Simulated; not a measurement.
The parent structure is CuI in the zinc blende structure (space group F-43m, No. 216; a = 6.079 Å). Axes: x, y, z lie along the cube axes.

(Cell as relaxed with PBE.)

Levels (PAW): PBE (420 eV, no SOC); r2SCAN (500 eV, no spin-orbit coupling).

Each level relaxes its own structure.

```json
[
 {"base": "volume per atom", "PBE": "28.09 Å³", "r2SCAN": "27.31 Å³"},
 {"base": "lattice parameter a", "PBE": "6.079 Å", "r2SCAN": "6.023 Å"},
 {"base": "band gap", "PBE": "1.10 eV", "r2SCAN": "1.67 eV"}
]
```

Modification: a pure shear with ε_xy = ε_yx = -0.0297, atoms relaxed at fixed cell.

| quantity | PBE | r2SCAN |
|---|---|---|
| valence-band top at Γ (three highest levels, from the VBM) | 0.00, -0.06, -0.08 eV | [?] |
| stress (xx, yy, zz, yz, xz, xy; compression positive) | (0.01, 0.01, 0.01, 0.00, 0.00, 1.31) GPa | [?] |
| valley order (the lowest conduction-band minima on the path, energy above the VBM, named in the base's zone) | Γ 1.04 eV; L along [111] 1.92 eV; L along [1-11] 2.28 eV; X along [001] 2.38 eV | [?] |

Task: What does r2SCAN give?

Result: 
- valence-band top at Γ (three highest levels, from the VBM), r2SCAN: 0.00, -0.05, -0.08 eV
- stress (xx, yy, zz, yz, xz, xy; compression positive), r2SCAN: (0.01, 0.01, 0.00, 0.00, 0.00, 1.38) GPa
- valley order (the lowest conduction-band minima on the path, energy above the VBM, named in the base's zone), r2SCAN: Γ 1.60 eV; L along [111] 2.33 eV; X along [001] 2.56 eV; L along [1-11] 2.74 eV

They order the valleys differently. Neither level is exact; r2SCAN is the comparison here, not a measurement.

With I present, leaving out spin-orbit coupling can change the band edges. The cells carry an imposed strain or load. Stability against distortions was not tested. The final runs are not spin-polarised.
